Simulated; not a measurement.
BeF2 (P3₁21, No. 152), treated with LDA (PAW).

Run with plane-wave cutoff 500 eV, 12×12×8 k mesh (along the axes of the cell as run), Fermi–Dirac smearing 0.05 eV, scalar-relativistic PAW data made under PBE.

Cell (relaxed at this level):

Space group P3₁21 (No. 152); a = b = 4.5854 Å, c = 5.0397 Å, α = β = 90.00°, γ = 120.00°

```tsv
atom	site	symmetry	x	y	z
Be	3a	.2.	0.5417	0.5417	0.0000
F	6c	1	0.4095	0.2864	0.2292
```

What does this level give for the band gap?


- band gap = 8.51 eV (on the SCF k mesh)

Note: the volume lies 9 % below that of the published cell.

Computing time: very roughly 4 core-minutes.
